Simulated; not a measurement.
**Sb: pressure 50 GPa**

The parent structure is Sb in the A7 type structure (space group R-3m, No. 166; a = 4.322 Å, c = 11.039 Å (hexagonal axes)).

It is then changed as follows: a hydrostatic pressure of 50 GPa.

The values are results of PBE-D3(BJ), PAW, 420 eV (scalar-relativistic without spin-orbit coupling), earlier PAW set, not measurements. Settings: 13×13×13 k-points, 0.05 eV Fermi–Dirac smearing.

The volume per atom decreases by 11.21 Å³ to 18.55 Å³ and the density rises by 4.11 g/cm³, from 6.79 g/cm³ to 10.90 g/cm³. The lattice parameter a decreases by 1.3374 Å (4.322 Å → 2.984 Å). The atoms now form a rhombohedral lattice with one atom per primitive cell, close to face-centred cubic, with twelve near neighbours. Its c/a ratio of 2.418 (hexagonal axes) refers to this smaller cell and isn't comparable with the parent's. The shortest interatomic distance rises by 0.0265 Å, from 2.932 Å to 2.958 Å and the enthalpy H = E + PV relative to the base's energy is +6.90 eV/atom. The band gap remains zero.

Final structure:

```yaml
crystal:
  lattice:
    - [1.49207, 0.86145, 4.80945]
    - [-1.49207, 0.86145, 4.80945]
    - [0.00000, -1.72290, 4.80945]
  atoms:
    - { symbol: Sb, position: [0.25000, 0.25000, 0.25000] }
    - { symbol: Sb, position: [0.75000, 0.75000, 0.75000] }
```

Cost of the whole job for the changed cell (relaxation, final SCF and bands): about 6 core-minutes (a rough figure).

With Sb present, leaving out spin-orbit coupling can change the band edges. Load acts through the strain it causes; cell and atoms are relaxed under it. Whether these cells are dynamically stable was not tested. Competing high-pressure phases were not computed. Real antimony is body-centred cubic at this pressure, so the nearly face-centred cubic form is where this relaxation ended, not the known stable phase. Along this pressure series the structure jumps between pressure 30 GPa and pressure 50 GPa; cells beyond that are another form of it.
